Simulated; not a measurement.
## Worked sum: formation energy of the neutral V_C in WC (rock salt, Fm-3m)

This concerns the formation energy of the neutral V_C in WC (rock salt, Fm-3m). Reaction: 8 WC (rock salt) → cell A + C (graphite).

A: a supercell of 16 sites of WC (rock salt, Fm-3m) with one empty C site amid 6 W; the host is a cell whose start was taken from, or built on, an entry of a structure database, and that this text hasn't matched to a measured one; spin state with PBE: run without spin.

Method: PAW, neutral cells at 0 K with nuclei at rest, on structures from PBE+D3(BJ). The program runs with its default PAW set. Other levels take these structures. The lattices are those relaxed with PBE+D3(BJ), so at other levels the solids can be strained, which adds to the spread. Spin-orbit coupling is left out. The cell is small for its defects, so this is an ordered compound on the host's lattice rather than an isolated defect. The stable form of WC is hexagonal, not rock salt, so a negative value here says that this rock-salt host with all its C sites filled is unstable against losing carbon, and nothing about vacancies in ordinary WC. The value holds for the reservoirs listed; other chemical potentials shift it. Cell A has symmetry Fm-3m within 0.02 Å and got no random move, so less symmetric positions, which may lie lower, weren't tried.

Total energies of the cells in eV, at zero smearing width. They compare only within one column; the weights balance every element.

```json
[
 {"cell": "A: WC:V_C", "atoms": "15", "weight": "+1", "r2SCAN+D4": "-84939.85871", "LDA": "-82738.06774"},
 {"cell": "C (graphite)", "atoms": "4", "weight": "+1/4", "r2SCAN+D4": "-1006.96431", "LDA": "-971.91362"},
 {"cell": "WC (rock salt)", "atoms": "16", "weight": "−1", "r2SCAN+D4": "-85189.39313", "LDA": "-82979.47799"}
]
```

r2SCAN+D4: (-84939.85871) + 1/4 × (-1006.96431) − (-85189.39313) = -2.207 eV.

LDA: (-82738.06774) + 1/4 × (-971.91362) − (-82979.47799) = -1.568 eV.
